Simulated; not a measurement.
Model: Ru(0001), 3x3 cell, 3 layers, lowest layer fixed; cell 8.1 x 8.1 Å at 60°; about 4 Å thick over the host's atoms, 9 atoms held. Computed with PBE-D3(BJ) (plane waves to 420 eV, PAW). Sampling: 4x4x1 k points. The slab states were run without spin polarisation. Results hold for this slab, coverage and mesh. Barriers come from a climbing-image nudged elastic band between relaxed ends, or a saddle search from its top (force threshold 0.05 eV/Å), without zero-point or thermal terms. The saddle order is not shown. The ends were relaxed from one prepared geometry each.

Consider this step: the adsorbed fragment of CH4 loses a further H (ending with Ru(9)-H(a2), Ru(12)-H(a2), Ru(15)-H(a4), Ru(18)-H(a2)), starting from the product of an earlier step (CH4 dissociates at its C-H bond, C on Ru and H on Ru (to a Ru site 2.7 Å from the first)).

Start:

```csv
atom,x (Å),y (Å),z (Å)
Ru(0),8.087,0.020,5.149
Ru(1),6.751,8.574,3.072
Ru(4),4.050,3.898,3.052
Ru(6),2.693,4.678,5.171
Ru(7),5.399,6.234,3.072
Ru(9),6.766,7.006,5.149
Ru(10),5.399,1.560,3.068
Ru(12),4.057,2.334,5.165
Ru(13),6.748,3.898,3.068
Ru(15),5.408,4.672,5.167
Ru(16),4.052,-0.781,3.057
Ru(18),5.391,0.004,5.128
Ru(24),8.093,4.680,5.126
Ru(25),6.744,-0.782,3.066
C(a0),4.053,3.894,6.828
H(a1),5.393,7.795,6.223
H(a2),4.046,2.865,7.273
H(a3),3.149,4.417,7.245
H(a4),4.942,4.416,7.270
```

End:

```csv
atom,x (Å),y (Å),z (Å)
Ru(0),8.086,0.040,5.145
Ru(1),6.750,8.569,3.076
Ru(4),4.041,3.897,3.045
Ru(6),2.684,4.687,5.192
Ru(7),5.402,6.235,3.076
Ru(9),6.764,7.012,5.179
Ru(10),5.401,1.562,3.062
Ru(12),4.067,2.328,5.210
Ru(13),6.754,3.902,3.073
Ru(15),5.422,4.675,5.158
Ru(16),4.055,-0.779,3.068
Ru(18),5.421,0.005,5.150
Ru(24),8.115,4.677,5.131
Ru(25),6.748,-0.783,3.052
C(a0),3.987,3.886,6.575
H(a1),5.380,7.781,6.226
H(a2),4.078,0.765,6.252
H(a3),3.590,3.642,7.571
H(a4),4.975,4.471,6.925
```

Question: Give the geometry at the top of the path.

Answer: 
```
atom    x (Å)  y (Å)  z (Å)
------  -----  -----  -----
Ru(0)    8.09   0.02   5.15
Ru(1)    6.75   8.57   3.08
Ru(4)    4.04   3.91   3.03
Ru(6)    2.69   4.68   5.19
Ru(7)    5.40   6.23   3.09
Ru(9)    6.77   6.99   5.16
Ru(10)   5.40   1.56   3.06
Ru(12)   4.06   2.30   5.21
Ru(13)   6.75   3.90   3.07
Ru(15)   5.42   4.68   5.16
Ru(16)   4.06  -0.78   3.06
Ru(18)   5.41  -0.02   5.13
Ru(24)   8.11   4.67   5.13
Ru(25)   6.74  -0.78   3.07
C(a0)    3.98   3.86   6.63
H(a1)    5.39   7.79   6.23
H(a2)    4.21   2.27   6.86
H(a3)    3.43   3.92   7.58
H(a4)    5.03   4.26   6.98
```
It lies 0.46 eV over the start.
